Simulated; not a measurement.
## Point-defect migration in rhombohedral LaAlO3

Some mobile defects of rhombohedral LaAlO3. The numbers are results of PBE, PAW (plane waves to 420 eV), not measurements.

Each figure is the lowest single hop between equivalent sites among the routes that converged and passed our checks, counted from the lowest site run. It need not be the barrier to long-range diffusion, and untried routes may lie lower. Climbing-image NEB, static nuclei, fixed cells, no finite-size correction; on the finer meshes named, energies are single points at the band's geometries, which were relaxed at Γ alone. Saddle orders were checked for a part of the study's bands only and are not shown. Vacancies start on their lattice site; split forms were not set up. Charge states are imposed. Spin-orbit coupling is left out.

| Defect | Route | Hop (Å) | Direction in the hexagonal unit cell (fractional) | Neighbours at the saddle | Cell, k-point mesh | Barrier (eV) |
|---|---|---|---|---|---|---|
| O vacancy, charge +2 | a nearby O jumps into the vacancy | 2.32 | (0.11, -0.18, -0.14) | Al at 1.76; La at 2.27 Å | 120 sites, 2×2×2 shifted along c | 0.50 |
| interstitial Li, charge +1 | Li moves farthest | 2.69 | (0.17, 0.33, -0.17) | La at 2.17; O at 1.62, 2 O at 1.99, 2 O at 2.12 Å | 120 sites, 2×2×2 shifted along c | 0.51 |
| La vacancy, charge -3 | a nearby La jumps into the vacancy | 3.56 | (-0.62, -0.31, 0.15) | 2 O at 2.22, 2 O at 2.25 Å | 120 sites, 2×2×2 shifted along c | 4.16 |
